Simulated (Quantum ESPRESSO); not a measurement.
Variants of one calculation on Al2ZnO4 (Fd-3m, 14 atoms in the cell)

```yaml
crystal:
  lattice:
    - [0.00000, 3.97788, 3.97788]
    - [3.97788, 0.00000, 3.97788]
    - [3.97788, 3.97788, 0.00000]
  atoms:
    - { symbol: Al, position: [0.62500, 0.62500, 0.62500] }
    - { symbol: Al, position: [0.12500, 0.62500, 0.62500] }
    - { symbol: Al, position: [0.62500, 0.62500, 0.12500] }
    - { symbol: Al, position: [0.62500, 0.12500, 0.62500] }
    - { symbol: Zn, position: [0.25000, 0.25000, 0.25000] }
    - { symbol: Zn, position: [0.00000, 0.00000, 0.00000] }
    - { symbol: O, position: [0.38929, 0.83213, 0.38929] }
    - { symbol: O, position: [0.86071, 0.86071, 0.86071] }
    - { symbol: O, position: [0.83213, 0.38929, 0.38929] }
    - { symbol: O, position: [0.86071, 0.86071, 0.41787] }
    - { symbol: O, position: [0.38929, 0.38929, 0.83213] }
    - { symbol: O, position: [0.41787, 0.86071, 0.86071] }
    - { symbol: O, position: [0.38929, 0.38929, 0.38929] }
    - { symbol: O, position: [0.86071, 0.41787, 0.86071] }
```

Base run A: PBE, PseudoDojo standard norm-conserving (PBE) pseudopotentials run with Quantum ESPRESSO 7.5, self-consistent single point.

Its settings: ecutwfc = 85 Ry; occupations = fixed; potentials = {Al: Al.upf, Zn: Zn.upf, O: O.upf}; K_POINTS = automatic 4 4 4 0 0 0; nbnd = 58; conv_thr = 1e-10 Ry.

The starting cell comes from a database of computed structures (which also holds hypothetical and non-ambient phases and stackings), without a prior relaxation at this level. Its lattice was rescaled by a random factor within 2.5 % of one. In the base run, with a pressure of about 17 GPa the cell is away from its equilibrium volume at this level.

ΔF is the free energy per atom less that of run A. A dash stands where there is no value to compare (another energy zero or no entropy term, no result, no spin, no clean gap, or a mesh too coarse for one). Absolute energies have different zeros for different potentials, functionals, Hubbard and dispersion terms and are not compared across them.

Runs:
- B: K_POINTS: automatic 4 4 4 0 0 0 → automatic 3 3 3 1 1 1
- C: input_dft: default → blyp [BLYP]
- D: lattice scaled by 1.015
- E: K_POINTS: automatic 4 4 4 0 0 0 → automatic 2 2 2 0 0 0
- F: conv_thr: 1e-10 Ry → 7.3e-14 Ry
- G: occupations: fixed → smearing; nbnd: 58 → default; smearing: default → methfessel-paxton; degauss: default → 0.0147 Ry
- H: mixing_ndim: default → 12
- I: mixing_beta: default → 0.2

```json
[
 {"run": "A", "ΔF (meV/atom)": "0.00", "pressure (GPa)": "17.19", "largest force (eV/Å)": "0.342", "gap on the mesh (eV)": "4.514", "k-points": "8"},
 {"run": "B", "ΔF (meV/atom)": "-0.02", "pressure (GPa)": "17.19", "largest force (eV/Å)": "0.342", "gap on the mesh (eV)": "5.004", "k-points": "6"},
 {"run": "C", "ΔF (meV/atom)": "–", "pressure (GPa)": "23.34", "largest force (eV/Å)": "0.347", "gap on the mesh (eV)": "4.669", "k-points": "8"},
 {"run": "D", "ΔF (meV/atom)": "-29.8", "pressure (GPa)": "6.41", "largest force (eV/Å)": "0.126", "gap on the mesh (eV)": "4.182", "k-points": "8"},
 {"run": "E", "ΔF (meV/atom)": "9.7", "pressure (GPa)": "17.24", "largest force (eV/Å)": "0.335", "gap on the mesh (eV)": "4.507", "k-points": "3"},
 {"run": "F", "ΔF (meV/atom)": "0.00", "pressure (GPa)": "17.19", "largest force (eV/Å)": "0.342", "gap on the mesh (eV)": "4.514", "k-points": "8"},
 {"run": "G", "ΔF (meV/atom)": "0.00", "pressure (GPa)": "17.19", "largest force (eV/Å)": "0.342", "gap on the mesh (eV)": "4.514", "k-points": "8"},
 {"run": "H", "ΔF (meV/atom)": "0.00", "pressure (GPa)": "17.19", "largest force (eV/Å)": "0.342", "gap on the mesh (eV)": "4.514", "k-points": "8"},
 {"run": "I", "ΔF (meV/atom)": "0.00", "pressure (GPa)": "17.19", "largest force (eV/Å)": "0.342", "gap on the mesh (eV)": "4.514", "k-points": "8"}
]
```

Run C against A: The pressure goes from 17.19 to 23.34 GPa, the largest force moves little (0.342 to 0.347 eV/Å) and the gap on the mesh goes from 4.514 to 4.669 eV.

Run B against A: The free energy stays essentially unchanged (within 1 meV/atom), the pressure stays at 17.19 GPa, the largest force stays at 0.342 eV/Å and the gap on the mesh goes from 4.514 to 5.004 eV. The shifted mesh leaves out Γ, which the mesh of run A holds, so this rise comes from the sampling and is no change of the material's gap.

Run D against A: The free energy drops by 29.8 meV/atom, the pressure goes from 17.19 to 6.41 GPa, the largest force goes from 0.342 to 0.126 eV/Å and the gap on the mesh goes from 4.514 to 4.182 eV.
